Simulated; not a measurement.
Cell and atoms of amorphous Zr$_{18}$Si$_{48}$O$_{132}$: The frame is taken from the quench, at a set temperature of 300 K (mean kinetic temperature of the stretch 318 K), run with the CHGNet potential and a short-range wall. O atoms were pushed apart under 1.9 Å during the dynamics, to hinder bonds among them. The volume is set by the preparation, not predicted. It is a model cell: composition and starting density were chosen by hand, and all elements were melted together. The stretch lasted under a few ps.

```
CELL_PARAMETERS angstrom
     14.26270     0.00000     0.00000
      0.00000    14.26270     0.00000
      0.00000     0.00000    14.26270
ATOMIC_POSITIONS crystal
  Zr 0.08577 0.26697 0.27931
  Zr 0.61084 0.13347 0.33178
  Zr 0.95358 0.52068 0.49263
  Zr 0.51840 0.17479 0.59455
  Zr 0.46797 0.13325 0.86859
  Zr 0.33101 0.26173 0.71699
  Zr 0.87616 0.14586 0.19557
  Zr 0.86052 0.32431 0.93542
  Zr 0.03796 0.93581 0.82329
  Zr 0.94834 0.42948 0.70471
  Zr 0.88588 0.04714 0.97002
  Zr 0.51559 0.26289 0.09619
  Zr 0.96372 0.98120 0.39162
  Zr 0.58272 0.89429 0.35754
  Zr 0.75575 0.35056 0.58002
  Zr 0.60035 0.38421 0.32467
  Zr 0.62727 0.45975 0.92858
  Zr 0.31302 0.10567 0.13587
  Si 0.74008 0.76540 0.23028
  Si 0.52256 0.52990 0.14267
  Si 0.08342 0.24886 0.67472
  Si 0.88649 0.81368 0.06715
  Si 0.21790 0.93211 0.23844
  Si 0.69601 0.63386 0.37655
  Si 0.16435 0.60074 0.39771
  Si 0.81522 0.25682 0.36528
  Si 0.39533 0.82171 0.19980
  Si 0.68560 0.07577 0.09258
  Si 0.48783 0.66297 0.30299
  Si 0.31367 0.48106 0.81468
  Si 0.09997 0.76763 0.66715
  Si 0.37605 0.00387 0.68582
  Si 0.50225 0.47608 0.54364
  Si 0.22383 0.43518 0.28991
  Si 0.82038 0.19488 0.74188
  Si 0.76275 0.71252 0.72967
  Si 0.65134 0.07915 0.76415
  Si 0.23485 0.09842 0.35920
  Si 0.21194 0.66179 0.78927
  Si 0.56070 0.34486 0.71248
  Si 0.08478 0.78503 0.31265
  Si 0.37413 0.99455 0.47923
  Si 0.53406 0.69370 0.92468
  Si 0.24171 0.84100 0.90140
  Si 0.21770 0.92643 0.57459
  Si 0.25344 0.21519 0.94644
  Si 0.80675 0.45893 0.29877
  Si 0.38047 0.56588 0.99253
  Si 0.44701 0.89429 0.85318
  Si 0.93085 0.67454 0.59812
  Si 0.80088 0.91288 0.77709
  Si 0.66178 0.58374 0.58640
  Si 0.66631 0.64860 0.06489
  Si 0.05578 0.04767 0.60373
  Si 0.74456 0.95436 0.45582
  Si 0.52128 0.97866 0.15016
  Si 0.91159 0.37598 0.14284
  Si 0.34848 0.52836 0.41937
  Si 0.04159 0.19141 0.88178
  Si 0.11595 0.50811 0.86814
  Si 0.82869 0.66082 0.92938
  Si 0.24176 0.71042 0.07369
  Si 0.85945 0.02561 0.61613
  Si 0.03558 0.68897 0.14371
  Si 0.25879 0.30472 0.12756
  Si 0.97508 0.53595 0.02247
  O  0.07047 0.15729 0.60233
  O  0.39262 0.48415 0.51238
  O  0.94240 0.11191 0.08059
  O  0.57293 0.07107 0.68286
  O  0.63201 0.28377 0.63990
  O  0.32365 0.75378 0.14281
  O  0.00675 0.35946 0.19952
  O  0.05136 0.80666 0.76550
  O  0.37759 0.09797 0.74938
  O  0.21465 0.44864 0.85715
  O  0.28100 0.60962 0.03285
  O  0.77474 0.02872 0.54004
  O  0.68354 0.65972 0.66949
  O  0.95402 0.56521 0.63323
  O  0.95659 0.01963 0.54559
  O  0.13801 0.61900 0.86801
  O  0.76897 0.06025 0.18011
  O  0.71479 0.63009 0.49362
  O  0.50786 0.79761 0.86663
  O  0.07937 0.54851 0.44914
  O  0.02310 0.22614 0.77080
  O  0.14284 0.84174 0.23531
  O  0.48231 0.99229 0.90068
  O  0.62212 0.54370 0.08351
  O  0.70931 0.51979 0.33302
  O  0.48930 0.25729 0.74188
  O  0.67473 0.01468 0.38287
  O  0.79973 0.27191 0.47652
  O  0.15637 0.18563 0.89409
  O  0.33188 0.23055 0.86401
  O  0.80395 0.65274 0.81990
  O  0.24790 0.30719 0.01558
  O  0.69454 0.47756 0.60359
  O  0.91897 0.24070 0.31852
  O  0.24362 0.40298 0.18288
  O  0.03919 0.34431 0.63448
  O  0.34778 0.39539 0.74463
  O  0.18769 0.99553 0.32927
  O  0.95392 0.05565 0.28113
  O  0.85677 0.72993 0.66510
  O  0.71525 0.16312 0.72012
  O  0.15257 0.67319 0.69389
  O  0.55756 0.38006 0.02786
  O  0.88310 0.93405 0.84964
  O  0.87831 0.39759 0.82920
  O  0.99044 0.76561 0.07062
  O  0.47362 0.19724 0.99110
  O  0.39689 0.23444 0.58588
  O  0.88484 0.47822 0.37189
  O  0.25177 0.76088 0.82071
  O  0.14657 0.67951 0.12599
  O  0.83314 0.45939 0.18730
  O  0.70960 0.67730 0.16398
  O  0.19305 0.25746 0.69535
  O  0.72228 0.99675 0.78277
  O  0.65700 0.83284 0.25304
  O  0.89507 0.65112 0.49463
  O  0.01538 0.72070 0.25117
  O  0.45397 0.94603 0.41151
  O  0.42838 0.91816 0.74085
  O  0.60652 0.12109 0.86306
  O  0.50111 0.41513 0.64062
  O  0.21270 0.00187 0.15233
  O  0.99070 0.26072 0.95569
  O  0.58108 0.59938 0.88422
  O  0.32301 0.44718 0.34504
  O  0.14850 0.16652 0.37136
  O  0.83956 0.92315 0.39821
  O  0.04655 0.47443 0.78335
  O  0.02662 0.86154 0.36994
  O  0.73063 0.38228 0.95958
  O  0.32489 0.89284 0.25431
  O  0.82753 0.80602 0.16631
  O  0.76993 0.70219 0.32311
  O  0.17804 0.83162 0.61608
  O  0.47253 0.87459 0.13599
  O  0.83773 0.19532 0.85752
  O  0.60389 0.39296 0.80333
  O  0.38674 0.49543 0.90365
  O  0.87939 0.11243 0.68538
  O  0.83016 0.76514 0.97582
  O  0.55563 0.26292 0.28408
  O  0.15586 0.36318 0.34800
  O  0.43167 0.66480 0.96699
  O  0.92582 0.60435 0.94588
  O  0.14770 0.71372 0.38027
  O  0.75114 0.06704 0.99636
  O  0.40917 0.60498 0.36173
  O  0.36536 0.26141 0.14134
  O  0.98904 0.58069 0.12740
  O  0.01027 0.07968 0.89135
  O  0.74234 0.60535 0.98130
  O  0.45476 0.77175 0.28986
  O  0.02599 0.74050 0.58510
  O  0.58167 0.17467 0.46041
  O  0.25730 0.58411 0.45704
  O  0.59570 0.72760 0.01801
  O  0.61316 0.98898 0.08431
  O  0.06758 0.50116 0.97446
  O  0.85086 0.28086 0.11763
  O  0.18196 0.23280 0.17358
  O  0.55219 0.00566 0.25901
  O  0.16168 0.91780 0.88367
  O  0.34829 0.88026 0.91171
  O  0.42981 0.02347 0.58073
  O  0.43279 0.50619 0.07708
  O  0.26991 0.97602 0.66526
  O  0.28275 0.12127 0.00249
  O  0.44545 0.05767 0.12442
  O  0.29896 0.90735 0.49949
  O  0.13209 0.99474 0.53632
  O  0.30709 0.13474 0.27732
  O  0.75973 0.35461 0.32314
  O  0.53670 0.45465 0.22485
  O  0.55697 0.43026 0.44555
  O  0.51279 0.62832 0.19841
  O  0.66793 0.86781 0.47248
  O  0.17078 0.53406 0.29972
  O  0.87694 0.41993 0.56249
  O  0.91453 0.42983 0.03903
  O  0.29835 0.58845 0.76680
  O  0.54810 0.58074 0.56231
  O  0.31373 0.08780 0.44475
  O  0.20781 0.78897 0.99840
  O  0.83342 0.29743 0.68684
  O  0.58958 0.66402 0.36145
  O  0.85337 0.92658 0.67332
  O  0.62503 0.16955 0.12408
  O  0.90221 0.92261 0.03570
  O  0.74286 0.81408 0.77480
  O  0.05053 0.00768 0.71097
  O  0.74813 0.18113 0.31750
```

All values below come from PBE, scalar-relativistic without spin-orbit coupling (plane waves to 420 eV, PAW). Sampling: the zone centre alone; Fermi-Dirac width 0.02 eV; no spin polarisation.

### Question
What static pressure (without the ions' kinetic part) does the frame have on this sampling and cutoff?

### Answer
0.17 GPa

### Question
Give the forces on the atoms.

### Answer

| atom | Fx | Fy | Fz |
|---|---|---|---|
| Zr1 | 1.16 | -0.48 | 0.80 |
| Zr2 | 0.17 | 0.83 | 0.13 |
| Zr3 | -1.60 | -0.07 | -2.26 |
| Zr4 | 0.58 | -0.10 | 0.30 |
| Zr5 | 0.62 | -1.25 | 0.00 |
| Zr6 | 0.34 | -0.47 | -0.12 |
| Zr7 | -0.44 | -0.80 | -0.85 |
| Zr8 | -0.69 | -1.04 | 0.36 |
| Zr9 | 0.04 | -0.46 | 0.68 |
| Zr10 | -0.83 | -1.59 | -0.08 |
| Zr11 | -0.17 | -0.44 | 1.30 |
| Zr12 | 0.06 | 0.76 | -0.55 |
| Zr13 | 0.82 | -0.96 | -0.94 |
| Zr14 | -1.17 | 1.03 | 0.90 |
| Zr15 | 0.31 | -0.24 | 1.11 |
| Zr16 | 0.13 | 0.66 | -0.12 |
| Zr17 | -0.58 | -1.27 | 0.69 |
| Zr18 | 0.19 | -1.00 | 1.66 |
| Si19 | 2.28 | -1.49 | -1.32 |
| Si20 | 0.08 | -0.75 | -0.57 |
| Si21 | -0.13 | -0.59 | 0.31 |
| Si22 | -0.37 | 1.68 | -0.88 |
| Si23 | -0.96 | -0.61 | 0.70 |
| Si24 | 1.68 | -1.57 | 2.08 |
| Si25 | -1.33 | -0.11 | -1.62 |
| Si26 | 0.31 | 0.93 | 0.43 |
| Si27 | -1.46 | -0.12 | 0.39 |
| Si28 | 2.20 | 0.04 | -0.02 |
| Si29 | 0.64 | -0.57 | 0.99 |
| Si30 | 0.83 | 0.07 | -1.27 |
| Si31 | -0.78 | 0.36 | 0.39 |
| Si32 | 1.68 | 0.02 | 0.78 |
| Si33 | 0.22 | -0.55 | -0.02 |
| Si34 | -0.11 | 0.41 | 0.45 |
| Si35 | 0.05 | 0.66 | 1.27 |
| Si36 | 2.00 | -0.41 | 0.29 |
| Si37 | -1.28 | 2.50 | 0.88 |
| Si38 | 2.01 | -0.36 | -1.47 |
| Si39 | 0.02 | -1.06 | -0.13 |
| Si40 | -0.56 | -0.68 | -0.38 |
| Si41 | 0.46 | -0.93 | 0.72 |
| Si42 | 0.73 | -0.68 | -0.96 |
| Si43 | -1.03 | 1.93 | -0.65 |
| Si44 | 1.10 | -0.33 | 0.94 |
| Si45 | 0.21 | 0.26 | 1.13 |
| Si46 | -0.29 | -0.55 | -1.39 |
| Si47 | -0.77 | 0.90 | -0.62 |
| Si48 | -0.23 | 1.24 | 0.79 |
| Si49 | -0.39 | 0.53 | 0.81 |
| Si50 | 0.14 | 1.60 | 0.68 |
| Si51 | -1.29 | 0.69 | -1.44 |
| Si52 | -0.16 | 1.08 | -1.29 |
| Si53 | 0.91 | -0.06 | -1.78 |
| Si54 | 0.71 | -0.16 | 0.80 |
| Si55 | -0.63 | -0.11 | -0.41 |
| Si56 | -0.38 | 0.64 | -0.72 |
| Si57 | -2.48 | 0.29 | -0.10 |
| Si58 | -0.51 | 0.28 | 0.15 |
| Si59 | 1.15 | 0.19 | -0.15 |
| Si60 | -0.56 | -0.77 | 0.75 |
| Si61 | -0.66 | -0.14 | 0.33 |
| Si62 | 0.27 | -0.27 | -0.46 |
| Si63 | -0.14 | -0.81 | 0.30 |
| Si64 | -0.04 | -0.74 | -0.07 |
| Si65 | 0.78 | 0.23 | 0.56 |
| Si66 | -1.26 | -1.23 | 0.59 |
| O67 | -0.07 | 1.23 | -0.07 |
| O68 | 0.98 | 0.03 | 0.38 |
| O69 | -0.62 | -0.16 | 0.07 |
| O70 | -0.72 | 0.12 | -0.41 |
| O71 | -0.95 | 1.25 | -0.97 |
| O72 | 0.53 | -0.45 | 0.03 |
| O73 | 0.48 | -0.29 | 0.06 |
| O74 | -0.08 | 1.01 | -0.96 |
| O75 | 0.15 | 0.76 | -0.35 |
| O76 | -1.81 | -0.01 | 0.78 |
| O77 | 0.20 | -0.61 | -0.43 |
| O78 | -0.34 | -0.27 | -0.24 |
| O79 | -0.32 | -0.20 | 0.55 |
| O80 | 0.37 | 0.13 | 1.14 |
| O81 | -0.32 | 0.24 | 0.17 |
| O82 | 0.93 | 0.79 | -0.80 |
| O83 | -1.51 | 0.52 | -1.32 |
| O84 | -0.76 | -0.36 | -1.78 |
| O85 | 0.99 | -1.51 | 0.29 |
| O86 | -0.49 | -0.03 | 0.86 |
| O87 | 0.07 | -0.15 | 0.52 |
| O88 | 1.96 | 1.47 | -0.59 |
| O89 | -0.22 | 0.48 | -0.61 |
| O90 | -1.29 | -0.25 | -0.23 |
| O91 | 0.00 | 0.81 | -0.47 |
| O92 | 0.07 | -0.57 | 0.14 |
| O93 | 0.23 | -1.16 | 0.52 |
| O94 | 0.04 | -0.94 | -0.90 |
| O95 | -0.70 | 0.85 | 0.10 |
| O96 | 0.35 | 0.22 | -0.58 |
| O97 | -0.36 | -0.09 | -0.86 |
| O98 | -0.71 | 0.46 | -0.85 |
| O99 | 0.30 | -0.29 | 0.24 |
| O100 | 0.07 | 0.15 | 0.30 |
| O101 | 0.03 | 0.57 | -0.24 |
| O102 | -0.66 | 0.62 | -0.07 |
| O103 | -0.51 | 1.61 | 0.72 |
| O104 | 0.11 | -0.10 | 1.08 |
| O105 | 0.02 | 0.18 | 0.52 |
| O106 | 0.02 | -0.62 | -0.37 |
| O107 | 0.38 | -0.10 | 0.17 |
| O108 | 0.58 | -1.21 | -0.21 |
| O109 | -0.43 | -1.04 | 0.22 |
| O110 | 1.31 | 0.17 | 0.88 |
| O111 | 0.75 | 1.14 | -1.34 |
| O112 | -0.16 | -0.65 | 0.62 |
| O113 | 0.11 | 0.12 | -0.19 |
| O114 | 0.09 | -0.52 | 0.73 |
| O115 | 1.75 | 0.54 | 1.21 |
| O116 | 0.10 | 0.51 | -0.10 |
| O117 | -0.03 | -0.19 | 0.37 |
| O118 | 0.63 | -0.90 | 1.32 |
| O119 | -0.53 | -0.21 | -0.82 |
| O120 | 1.24 | -0.08 | -0.07 |
| O121 | 1.11 | -2.33 | 0.49 |
| O122 | -1.27 | 1.41 | 0.84 |
| O123 | 0.62 | -0.96 | -0.81 |
| O124 | -0.83 | -1.01 | -0.48 |
| O125 | 0.90 | 0.31 | 0.38 |
| O126 | -0.02 | -0.49 | -0.11 |
| O127 | -0.08 | 0.12 | -1.34 |
| O128 | 0.75 | 0.19 | -0.54 |
| O129 | 0.88 | 0.57 | -1.24 |
| O130 | 0.07 | -0.09 | -0.55 |
| O131 | 0.09 | -0.03 | -0.32 |
| O132 | 0.41 | -0.72 | -0.18 |
| O133 | -2.18 | 1.55 | -0.30 |
| O134 | -0.63 | 0.50 | 0.83 |
| O135 | 1.20 | 0.70 | 1.25 |
| O136 | -0.59 | 0.95 | 1.04 |
| O137 | 0.92 | 0.27 | -0.28 |
| O138 | 0.29 | 0.16 | 0.02 |
| O139 | 0.16 | 0.28 | 0.30 |
| O140 | -0.04 | 0.35 | 0.48 |
| O141 | -0.51 | -0.21 | -0.02 |
| O142 | 0.39 | 0.11 | 0.43 |
| O143 | 0.21 | 0.29 | -0.91 |
| O144 | 0.19 | 0.79 | 0.44 |
| O145 | -0.54 | -0.27 | -0.28 |
| O146 | 0.39 | -0.13 | -0.57 |
| O147 | 0.29 | -0.11 | 0.55 |
| O148 | 0.26 | -0.20 | -0.26 |
| O149 | -0.56 | -1.15 | -0.98 |
| O150 | -0.01 | -0.19 | 0.09 |
| O151 | -0.18 | -0.19 | 0.38 |
| O152 | -0.17 | -0.07 | -0.44 |
| O153 | -0.42 | 0.81 | 0.74 |
| O154 | 1.48 | 0.81 | -0.72 |
| O155 | 0.49 | -0.30 | 0.15 |
| O156 | 0.11 | 1.15 | -0.67 |
| O157 | -0.67 | -0.81 | -0.10 |
| O158 | -0.57 | 0.41 | 1.55 |
| O159 | 0.07 | 0.54 | -0.21 |
| O160 | -1.20 | -0.28 | 0.44 |
| O161 | -0.53 | -0.55 | -0.19 |
| O162 | 0.67 | 0.30 | 0.49 |
| O163 | 1.02 | -0.70 | 0.46 |
| O164 | -0.25 | -0.89 | 0.24 |
| O165 | 1.96 | -1.15 | -1.34 |
| O166 | 0.79 | 0.03 | 0.76 |
| O167 | -1.03 | -0.07 | 0.61 |
| O168 | 0.31 | -0.18 | 0.70 |
| O169 | -0.76 | 0.72 | -0.53 |
| O170 | -0.90 | -0.16 | -0.15 |
| O171 | -0.88 | 0.30 | -0.42 |
| O172 | -0.19 | 0.84 | 0.18 |
| O173 | -1.47 | 0.12 | -0.66 |
| O174 | 0.13 | 0.36 | 0.16 |
| O175 | -1.20 | 0.38 | 0.16 |
| O176 | 0.35 | 0.46 | -0.54 |
| O177 | 0.03 | -0.16 | 0.11 |
| O178 | -0.33 | -0.69 | -0.54 |
| O179 | -1.06 | 0.05 | -0.29 |
| O180 | 0.28 | -1.25 | 0.69 |
| O181 | -0.39 | -0.15 | 1.24 |
| O182 | -0.77 | 0.47 | -0.08 |
| O183 | 0.32 | 0.76 | -0.85 |
| O184 | 0.10 | 1.99 | -0.11 |
| O185 | 0.50 | 0.61 | 0.58 |
| O186 | 1.38 | 1.67 | -0.39 |
| O187 | 0.06 | -1.14 | 0.57 |
| O188 | 0.11 | -0.48 | 0.20 |
| O189 | 0.18 | -1.29 | 0.90 |
| O190 | 0.66 | -0.30 | 0.19 |
| O191 | 0.04 | -0.51 | 0.24 |
| O192 | -2.12 | 0.55 | -0.54 |
| O193 | -0.06 | 0.39 | -0.38 |
| O194 | 0.20 | 0.07 | -0.10 |
| O195 | 0.00 | -0.15 | 0.13 |
| O196 | -0.39 | 0.88 | 0.16 |
| O197 | 0.37 | 0.13 | -1.67 |
| O198 | -0.78 | -0.94 | -0.03 |
(forces in eV/Å)
